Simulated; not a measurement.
# HgS, response to strain

The parent structure is HgS in the zinc blende structure (space group F-43m, No. 216).

```
CELL_PARAMETERS angstrom
      0.00000     2.93793     2.93793
      2.93793     0.00000     2.93793
      2.93793     2.93793     0.00000
ATOMIC_POSITIONS crystal
  Hg 0.00000 0.00000 0.00000
  S  0.25000 0.25000 0.25000
```

Cartesian axes are those of the cell as printed.

Strains are applied to the cell and any free atomic positions relax; under biaxial strain the out-of-plane vector relaxes too.

All numbers come from Kohn–Sham DFT with the PBEsol functional, run with PAW and 420 eV plane waves, no spin-orbit coupling.

Candidates:
(a) biaxial strain +1.25 %, plane normal [111], relaxed out of plane
(b) biaxial strain +2.08 %, plane normal [111], relaxed out of plane
(c) biaxial strain +1.67 %, plane normal [111], relaxed out of plane
(d) biaxial strain +0.42 %, plane normal [111], relaxed out of plane

Notes on the quantities. energy relative to the base: free energy F.

Order them by energy relative to the base, lowest first.

(d) biaxial strain +0.42 %, plane normal [111], relaxed out of plane (+0.3 meV/atom), (a) biaxial strain +1.25 %, plane normal [111], relaxed out of plane (+2.4 meV/atom), (c) biaxial strain +1.67 %, plane normal [111], relaxed out of plane (+4.3 meV/atom), (b) biaxial strain +2.08 %, plane normal [111], relaxed out of plane (+6.6 meV/atom)

Whether these cells are dynamically stable was not tested. The final runs are not spin-polarised.
